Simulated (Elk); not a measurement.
Several settings converged on Ru (P-3m1, 2 atoms in the cell)

```yaml
crystal:
  lattice:
    - [1.35093, -2.33989, 0.00000]
    - [1.35093, 2.33989, 0.00000]
    - [0.00000, 0.00000, 4.26716]
  atoms:
    - { symbol: Ru, position: [0.33333, 0.66667, 0.26172] }
    - { symbol: Ru, position: [0.66667, 0.33333, 0.75000] }
```

Base method: PBE, all-electron FP-LAPW, Elk's shipped species files, APW+lo basis with extra local orbitals (Elk 10.2.4).

Base settings: xctype = 20; rgkmax = 7.5; stype = 3; swidth = 0.00367493 Ha; ngridk = 5 5 3; gmaxvr = 14 1/bohr; nxlo = 2; lorbcnd = true; rmtscf = 0.89; lmaxi = 2.

**The density cutoff**

The second cell is the first with its lattice scaled by 0.98.

The mesh stays at the base's, so the ladder's end is converged at best in this setting alone.

Only quantities that move along the ladder and can be compared are tabulated.

| gmaxvr | free energy less the last step's (meV/atom) | energy of the compressed cell less the first (meV/atom) |
|---|---|---|
| 6.5 1/bohr | -3.84 | 81.51 |
| 7.2 1/bohr | -1.86 | 81.45 |
| 7.9 1/bohr | -1.23 | 80.92 |
| 9.2 1/bohr | -0.86 | 81.16 |
| 10.2 1/bohr | -0.56 | 81.17 |
| 11.2 1/bohr | -0.57 | 81.15 |
| 13 1/bohr | 0.00 | 81.24 |
| 14 1/bohr | 0.00 | 81.23 |

Coarsest gmaxvr that holds the energy of the compressed cell less the first within 0.2 meV/atom of the last step, with all finer ones: 9.2 1/bohr; the step before is off by 0.31 meV/atom.

Coarsest gmaxvr that holds the free energy within 1 meV/atom of the last step, with all finer ones: 9.2 1/bohr; the step before is off by 1.2 meV/atom.

The energy difference between the two cells stays within 1 meV/atom of the last step's from 6.5 1/bohr on, the total only from 9.2 1/bohr on: much of the error is common to both cells and cancels.

Elk raises gmaxvr to at least twice the largest |G+k| of the basis, so a smaller value in the input doesn't make the density cutoff any coarser.

**The setting lmaxapw**

The mesh stays at the base's, so the ladder's end is converged at best in this setting alone.

Only quantities that move along the ladder and can be compared are tabulated.

| lmaxapw | free energy less the last step's (meV/atom) |
|---|---|
| 6 | -72.54 |
| 7 | -30.14 |
| 9 | -2.22 |
| 10 | -0.31 |
| 12 | 0.00 |
| 14 | 0.00 |

Coarsest lmaxapw that holds the free energy within 2 meV/atom of the last step, with all finer ones: 10; the step before is off by 2.2 meV/atom.

On the base run: the starting cell has typed, rounded lattice constants, without a prior relaxation at this level. Its lattice was rescaled by up to half a per cent. One atom was moved a little off its site on purpose. Spin polarisation is off. Values depend on the basis (sphere radii, cutoffs, local orbitals), which need not be converged. Without a gap this mesh is coarse (it stands for a supercell whose shortest vector is 13 Å).

Left out of this page: runs of the series outside the window shown, repeating another row's setting, or not comparable.
